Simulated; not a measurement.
# Response to strain in LiTaO3

Take LiTaO₃ (space group R3c, No. 161) as the base.

```yaml
crystal:
  lattice:
    - [2.59549, 1.49851, 4.63811]
    - [-2.59549, 1.49851, 4.63811]
    - [0.00000, -2.99701, 4.63811]
  atoms:
    - { symbol: Li, position: [0.70591, 0.70591, 0.70591] }
    - { symbol: Li, position: [0.20591, 0.20591, 0.20591] }
    - { symbol: Ta, position: [0.98792, 0.98792, 0.98792] }
    - { symbol: Ta, position: [0.48792, 0.48792, 0.48792] }
    - { symbol: O, position: [0.62570, 0.86899, 0.26119] }
    - { symbol: O, position: [0.86899, 0.26119, 0.62570] }
    - { symbol: O, position: [0.26119, 0.62570, 0.86899] }
    - { symbol: O, position: [0.76119, 0.36899, 0.12570] }
    - { symbol: O, position: [0.36899, 0.12570, 0.76119] }
    - { symbol: O, position: [0.12570, 0.76119, 0.36899] }
```

Cartesian axes are those of the cell as printed.

Strains are applied to the cell and any free atomic positions relax; under biaxial strain the out-of-plane vector relaxes too.

Computed with PBE, no SOC, earlier PAW set.

Notes on the quantities. band gap: an upper bound: an edge found on the path is not a true extremum; the base alone; energy relative to the base: free energy F; pressure: mean of the normal stresses, compression positive.

| case | volume per atom | band gap | energy relative to the base | pressure |
|---|---|---|---|---|
| base | 10.82 Å³ | 3.80 eV | 0 meV/atom | 0.00 GPa |
| biaxial strain −1.36 %, plane normal [001], relaxed out of plane | 10.62 Å³ | 3.84 eV | +2.9 meV/atom | 2.16 GPa |
| tensor shear ε_xz = +1.59 % | 10.82 Å³ | 3.77 eV | +2.8 meV/atom | 0.20 GPa |
| tensor shear ε_yz = −3.95 % | 10.81 Å³ | 3.95 eV | +19 meV/atom | 1.05 GPa |

With Ta present, leaving out spin-orbit coupling can change the band edges. Whether these cells are dynamically stable was not tested.
